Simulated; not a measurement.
Take MoSe$_{2}$ in the 2H-MoS2 type structure (space group P6_3/mmc, No. 194; a = 3.228 Å, c = 12.347 Å; layered, stacked along the Cartesian z axis) as the base.

The change: full substitution Mo → W; the structure is relaxed again.

Levels (PAW): PBEsol-D3(BJ) (420 eV, scalar-relativistic without spin-orbit coupling); r2SCAN (500 eV, spin-orbit coupling left out).

The geometry is relaxed with PBEsol-D3(BJ).

| Property | Value |
|---|---|
| PBEsol-D3(BJ) lowest conduction level above the VBM at special points | K 1.40 eV; H 1.43 eV; M 2.19 eV; L 2.26 eV |
| PBEsol-D3(BJ) smallest direct gap | 1.65 eV |
| PBEsol-D3(BJ) width of the top valence band | 1.63 eV |

What does r2SCAN give at this geometry for the lowest conduction level above the VBM at special points, smallest direct gap and width of the top valence band?

The lowest conduction level above the VBM at special points changes from K 1.40 eV; H 1.43 eV; M 2.19 eV; L 2.26 eV to K 1.53 eV; H 1.53 eV; M 2.36 eV; L 2.38 eV; the smallest direct gap goes up by 0.16 eV to 1.81 eV; the width of the top valence band rises by 0.071 eV, from 1.63 eV to 1.71 eV.

Single points use the geometry relaxed with PBEsol-D3(BJ). Spin-orbit coupling, missing from the scalar runs, can matter with W. Stability against distortions was not tested.
